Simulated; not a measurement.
# One hop of interstitial P in silicon in two orientations, charge state -1

Consider interstitial P in silicon, charge state -1. Calculation: PBE, PAW (plane waves to 420 eV).

216-site cell at the relaxed PBE lattice, one k-point at (0.250, 0.250, 0.250), smearing 0.01 eV, spin-restricted, no finite-size correction. No zero-point or tunnelling terms. The charge state is imposed; whether it is stable for some Fermi level was not computed. Sites that were not tried may lie lower.

Barriers: single points on a 2×2×2 k-point mesh shifted by half a step at the bands' geometries. The three rows are the same hop, not competing mechanisms: the first two are one path run twice, and the third has another orientation. The bands' single k-point treats these orientations unequally, which causes the spread in the last column; on the denser mesh the barriers agree, and 0.08 against 0.09 eV is only rounding.

```csv
Route,Start site over the lowest site run (eV),Hop (Å),Forward barrier (eV),Backward barrier (eV),Neighbours at the start,Neighbours at the saddle,Saddle order,"Forward, on the band's own sampling (eV)"
P moves alone to another site,0.00,1.19,0.09,0.09,"2 Si at 2.19, 2 Si at 2.58 Å","Si at 2.15, Si at 2.20, Si at 2.62 Å",first order,0.08
P moves alone to another site,0.00,1.19,0.09,0.08,"2 Si at 2.19, 2 Si at 2.58 Å","Si at 2.15, Si at 2.20, Si at 2.62 Å",first order,0.08
P moves alone to another site,0.00,1.19,0.09,0.09,"2 Si at 2.19, 2 Si at 2.58 Å","Si at 2.16, Si at 2.20, Si at 2.63 Å",first order,0.10
```

Paths come from climbing-image nudged elastic band runs.
